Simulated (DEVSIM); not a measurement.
System: Ti/ZrO2/n-GaAs capacitor, at 300 K.

Layer 1 from the left is ZrO2, thickness (nm) 1.10. Layer 2 from the left is GaAs, thickness (nm) 5300, Nd (cm⁻³) 1.5e16.

Metal gate on the left, work function 4.33 eV. Fixed charge at the semiconductor interface 1.2e11 cm⁻² (in units of +e); no interface traps.

The device is made up for the run: typed textbook-type constants, with dimensions and the other settings drawn at random. Values at 300 K.

ZrO2: gap (eV) 5.7, affinity (eV) 2.6, permittivity 25. GaAs: gap (eV) 1.424, affinity (eV) 4.07, permittivity 12.9, Nc (cm⁻³) 4.7e17, Nv (cm⁻³) 9e18.

Model (solved in DEVSIM): 1D Poisson equation in equilibrium, Boltzmann statistics, complete ionisation; no quantum confinement or tunnelling. Metal contacts follow the ideal Schottky-Mott rule: no Fermi-level pinning, no interface dipoles.

Task: What does the simulation give for the minimum of the low-frequency capacitance, the threshold voltage (band bending 2φF)?

Result: minimum of the low-frequency capacitance 0.0369 μF/cm²; threshold voltage (band bending 2φF) -1.00 V.
